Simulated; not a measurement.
Migration of C vacancy in 3C silicon carbide in several charge states. These are PBE, PAW (plane waves to 420 eV) values and carry that method's errors.

Barriers are those of the lowest checked hop between equivalent sites, from the lowest site run (climbing-image NEB, static, fixed cells, no finite-size terms; on the finer meshes named, energies are single points at the band's geometries). One hop need not carry long-range diffusion, and untried routes could be lower. Saddle orders were checked for a part of the study's bands only and are not shown. Vacancies start on their lattice site; split forms were not set up. Charge states are imposed.

| State | Route | Hop (Å) | Cell |
|---|---|---|---|
| charge 0 | a nearby C jumps into the vacancy | 3.21 | 216 sites, 2×2×2 shifted |
| charge +2 | a nearby C jumps into the vacancy | 3.07 | 216 sites, 2×2×2 shifted |

Question: How does the barrier change with the charge state?

Answer: charge 0: 3.66 eV; charge +2: 5.09 eV. At the saddle the moving atom has neighbours (0) Si at 1.82, 2 Si at 2.10, 2 Si at 2.23 Å; (+2) Si at 1.80, 2 Si at 2.21, 2 Si at 2.23 Å.
